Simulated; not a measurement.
**Worked sum: energy of the reaction between neutral defects in AlN (wurtzite, P6₃mc)**

Consider the energy of the reaction between neutral defects in AlN (wurtzite, P6₃mc). Reaction: cell B + Mg (hcp) → cell A + Be (hcp). A negative value means that the right-hand side lies lower.

A: a supercell of 72 sites of AlN (wurtzite, P6₃mc) with Mg on an Al site (4 N at 2.04–2.06 Å); partly filled levels (a metallic host or states in the gap) with PBE; an odd number of electrons; spin state with PBE: net moment 0.9 μB a cell.

B: a supercell of 72 sites of AlN (wurtzite, P6₃mc) with Be on an Al site (4 N at 1.82–1.94 Å); partly filled levels (a metallic host or states in the gap) with PBE; an odd number of electrons; spin state with PBE: no moments. An isolated neutral acceptor with an odd number of electrons should carry an unpaired spin, so this run describes a hole shared equally between both spins. A spin-polarised state of B may lie lower, which would raise the reaction energy below.

Setting: static, neutral cells (PAW) whose structures rest at the PBE level. The program runs with its PAW set soft_1. Larger cells are relaxed from a start prepared with the learned potential CHGNet, on a coarser mesh till forces fall under 0.03 eV/Å, which some starts already meet. A dispersion term (D3(BJ), or D4 for r2SCAN) was computed beside these levels and is taken off wherever the name lacks it. Space groups of crystals are read within 0.01 Å. No search over spin orders was made beyond those shown.

Total energies of the cells in eV, at zero smearing width. They compare only within one column; the weights balance every element.

```
cell          atoms  weight           PBE
------------  -----  ------  ------------
A: AlN:Mg_Al     72      +1  -34656.28651
B: AlN:Be_Al     72      −1  -32825.37842
Be (hcp)          2    +1/2    -185.52928
Mg (hcp)          2    −1/2   -3847.60560
```

PBE: (-34656.28651) − (-32825.37842) + 1/2 × (-185.52928) − 1/2 × (-3847.60560) = 0.130 eV.

What follows from the PBE value: Per mole of the reaction as written, 0.130 eV × 96.485 = 12.5 kJ.
